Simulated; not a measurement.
Consider the energy of the reaction as written. Reaction: 2 S (Fddd) + Ti (hcp) → cell A. The sign is products less reactants.

Cell A: a layer of TiS2 (CdI2 type, P-3m1), 3 atoms, hexagonal cell of 3.36 Å (9.8 Å²), symmetry P-3m1 within 0.02 Å, 2.9 Å thick under 16 Å of vacuum, in-plane vectors held at the crystal's; planes from bottom to top: S | Ti | S; all atoms within 0.5 Å of the crystal's sites, in a cell too small to show a reconstruction; spin state with PBE: run without spin, k-point mesh 10×10×1.
```
CELL_PARAMETERS angstrom
      3.35893     0.00000     0.00000
     -1.67947     2.90892     0.00000
      0.00000     0.00000    18.75903
ATOMIC_POSITIONS crystal
  S  0.66667 0.33333 0.42340
  Ti 0.00000 0.00000 0.50000
  S  0.33333 0.66667 0.57660
```

Reference: S (Fddd), 32 atoms in the cell, k-point mesh 4×4×4 on the run's own vectors. Conventional cell: a = 10.325 Å, b = 12.697 Å, c = 24.379 Å, α = β = γ = 90.00°.

Reference: Ti (hcp, P6₃/mmc), 2 atoms in the cell; spin state with PBE: run without spin, k-point mesh 24×24×14 on the run's own vectors. Conventional cell: a = b = 2.887 Å, c = 4.577 Å, α = β = 90.00°, γ = 120.00°.

All numbers come from an electronic-structure code, plane waves with PAW, its PAW set soft_1, cutoff 500 eV. The structures are at rest with PBE+D3(BJ), within the held lattices; other levels are single points on them. Neutral cells; Fermi-Dirac smearing of at most 0.10 eV in the solids, energies taken to zero width. The lattices are those relaxed with PBE+D3(BJ), so at other levels the solids can be strained, which adds to the spread. Larger cells are relaxed from a start prepared with the learned potential CHGNet, on a coarser mesh till forces fall under 0.03 eV/Å, which some starts already meet. A dispersion term (D3(BJ), or D4 for r2SCAN) was computed beside these levels and is taken off wherever the name lacks it. No zero-point or thermal terms. No structure search was made; lower ones may exist.

### Question
Predict the value from r2SCAN.

### Answer
-4.45 eV, for 2 S (Fddd) + Ti (hcp) → cell A.

### Question
How does the value move when the D4 dispersion term is added to r2SCAN, at the same structures?

### Answer
```json
[
 {"Level": "r2SCAN+D4", "value (eV)": "-4.39", "less r2SCAN": "0.06"}
]
```

The dispersion term moves the value by 0.06 eV, from r2SCAN (-4.45) to r2SCAN+D4 (-4.39). No other functional is compared here.
